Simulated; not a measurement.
(Al,Li,Nb)N: Al₆LiNbN₈

A 16-atom cell of (Al,Li,Nb)N started in the wurtzite structure, site fractions Al 0.750, Li 0.125, Nb 0.125, short-range order -0.18 in the first shell of the mixed sites (0 is random, a negative value favours unlike neighbours), space group Cm at the end.

Levels used, each named beside its values: PBE (plane waves to 420 eV, PAW); HSE06 (plane waves to 420 eV, PAW). Geometries and values that name no level are of the first. Spin–orbit coupling is left out; the runs are not spin-polarised; PBE gaps are too small against experiment. Its k-point mesh 5×5×4, Fermi–Dirac width 0.01 eV. HSE06 ran on meshes of its own (3×3×3); its edges and gaps are taken over the mesh and over extra points off it, mostly where PBE has its edges.

volume per atom: 11.14 Å³
Al–N bonds: 1.917 Å on average, from 1.821 to 2.012 (24)
Li–N bonds: 2.043 Å on average, from 1.991 to 2.156 (4)
N–Nb bonds: 1.960 Å on average, from 1.884 to 1.990 (4)
check of the structure type: not passed: over a tenth of the atoms count other neighbours than the ideal type within 1.2 times their shortest bond (scaled by covalent radii), so no mixing enthalpy is given
PBE gap over the mesh and listed points off it: 2.14 eV
HSE06 gap (3×3×3 mesh): 3.37 eV

```
CELL_PARAMETERS angstrom
     -3.20114    -0.00493    -5.01389
      3.20113    -0.00500    -5.01389
      3.20119    -5.55443    -0.00537
ATOMIC_POSITIONS crystal
  Al 0.92749 0.58412 0.34530
  Al 0.42942 0.08219 0.34530
  Li 0.90681 0.58521 0.82159
  Al 0.42221 0.10215 0.82006
  Al 0.82400 0.16691 0.15709
  Nb 0.33996 0.67528 0.16468
  Al 0.82554 0.16382 0.67299
  Al 0.33681 0.65255 0.67299
  N  0.73862 0.38279 0.33525
  N  0.21804 0.90336 0.33525
  N  0.71192 0.37466 0.83725
  N  0.22265 0.90048 0.82216
  N  0.16291 0.47721 0.18570
  N  0.63555 0.96674 0.16881
  N  0.14686 0.47344 0.65777
  N  0.63121 0.98909 0.65777
```
